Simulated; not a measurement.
Consider interstitial Cu in corundum, charge state +1. The step: a concerted move, in which Cu travels most; the atom moves 2.96 Å along (0.32, 0.71, -0.01) of the unit cell; at the end the Cu atom holds a host Al site and a host atom stands off its site; the moving atom starts with neighbours 2 Al at 2.21; 6 O at 2.09 Å and ends with Al at 2.21, Al at 2.35; O at 1.94, O at 1.97, O at 2.06, O at 2.09, O at 2.28, O at 2.34 Å. A PBE band (plane-wave PAW, the Γ point alone, 270 host sites, 63 SCF runs with any check of the saddle's order, static, no finite-size correction) gives a forward barrier of 1.63 eV. The saddle point's order was not checked. The charge state is imposed; whether it is stable for some Fermi level was not computed. Sites that were not tried may lie lower.

Single points at the band's start and saddle point can refine it. Rough cost of one point, in units of the band's mean SCF on the same machine:

```
Level                                                     Cost of one point
--------------------------------------------------------  -----------------
PBE, a 2×2×2 k-point mesh shifted by half a step along c            about 9
r2SCAN at 500 eV, the Γ point alone                                 about 2
HSE06, Γ point alone                                               about 20
```

Task: Which of these move the barrier by more than 0.1 eV, and how far does each move it?

Result: Not one does. PBE, a 2×2×2 k-point mesh shifted by half a step along c: 0.00 eV; r2SCAN at 500 eV, the Γ point alone: +0.05 eV; HSE06, Γ point alone: +0.06 eV. Each functional is compared with PBE at the same k-points.

The program is a quantum-chemistry and plane-wave code.
